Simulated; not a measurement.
Unnamed-code run on Cr (P-3m1, 2 atoms in the cell; a distorted hcp stacking, not chromium's stable bcc phase): self-consistent single point.

Computed with LDA (PW92), default PAW files made with PBE (plane waves; the unnamed code).

```
Cr
1.0
    2.43626     0.00000     0.00000
   -1.21813     2.10986     0.00000
    0.00000     0.00000     4.46821
Cr
2
Direct
  0.33333   0.66667   0.26119
  0.66667   0.33333   0.75000
```

Reference input (self-consistent single point, DFT, LDA (PW92), plane waves, default PAW files made with PBE): basis.ecutwfc = 420 eV; kpoints.mp_grid.grid = 15 15 8; hamiltonian.xc = lda; hamiltonian.pseudopotentials = {kind: paw} (the program's default PAW files); scf.occupations.method = gaussian; scf.occupations.width = 0.1 eV. This run's input differs from it in these lines:

Unnamed-code input:
```diff
@@ -10,3 +10,3 @@
 basis:
-  ecutwfc: 420.0
+  ecutwfc: 210.0
 kpoints:
```

Output (repeated stretches shortened):

```
SCF iter   1: F=—  HF=-6634.673832 eV  |F-HF|=—  |Δ(HF+E_count)|=         —  Δρ=1.46e-1  dr2=2.48e0  ethr=1.77e-3  ⟨swp⟩=2.4  Hψ=11653  notcnv=0
all-band conjugate gradients solve this SCF's bands
preconditioner: auto → none
SCF iter   2: F=—  HF=-6632.670150 eV  |F-HF|=—  |Δ(HF+E_count)|=    2.00e0  Δρ=3.62e-2  dr2=8.91e-2  ethr=1.77e-3  ⟨swp⟩=2.0  Hψ=8438  notcnv=0  defer=10
   [... lines left out ...]
SCF iter   7: F=—  HF=-6632.528735 eV  |F-HF|=—  |Δ(HF+E_count)|=   3.10e-6  Δρ=2.02e-5  dr2=2.42e-8  ethr=3.57e-10  ⟨swp⟩=2.4  Hψ=13244  notcnv=0
SCF iter   8: F=-6632.528735 eV  HF=-6632.528735 eV  |F-HF|=9.03e-10  |Δ(HF+E_count)|=   5.55e-9  Δρ=3.23e-6  dr2=1.81e-9  ethr=8.63e-11  ⟨swp⟩=1.7  Hψ=8493  notcnv=0
the search or the solves at the SCF's close seem to have found levels that the self-consistency loop had missed (the run counts 3) …
SCF 1 converged in 8 iterations: F = -6632.528735 eV  dr2 = 1.81e-9
Free energy (F): -6632.528735 eV
Internal energy: -6632.515765 eV  (E = F + TS)
E sigma→0 (E₀):  -6632.522250 eV
Entropy (-TS):   -0.012970 eV (-6.485 meV/atom)
Fermi energy:    18.662901 eV
--- Forces (eV/Å), atoms counted from 1 ---
  atom   1  Cr     0.00000000    -0.00000000     0.24057086
  atom   2  Cr    -0.00000000     0.00000000    -0.24057086
--- Stress (GPa, compression-positive) ---
      -58.526700      -0.000000      -0.000000
       -0.000000     -58.526700       0.000000
       -0.000000       0.000000     -15.928180
  P = ⅓ Tr σ = -44.3272 GPa (-443.272 kbar)
  The stress holds the Pulay correction. Without it, at fixed plane waves, as pw.x and ABINIT print it: P = -394.2275 GPa
```

The run converged in 8 iterations. Against the reference run the free energy goes up by 6.36 eV/atom, the pressure goes from -6.69 to -44.33 GPa and the force on atom 1 along z goes from -0.558 to +0.241 eV/Å: at the low cutoff it even points the wrong way.

The starting cell comes from a database of computed structures (which also holds hypothetical and non-ambient phases and stackings), without a prior relaxation at this level. Its lattice was rescaled by up to half a per cent. One atom was moved a little off its site on purpose. Spin polarisation is off. The unnamed code's pressure includes its estimate of the finite-basis (Pulay) stress. Without the estimate this run gives -394.23 GPa. The cutoff lies below the one recommended for these files.
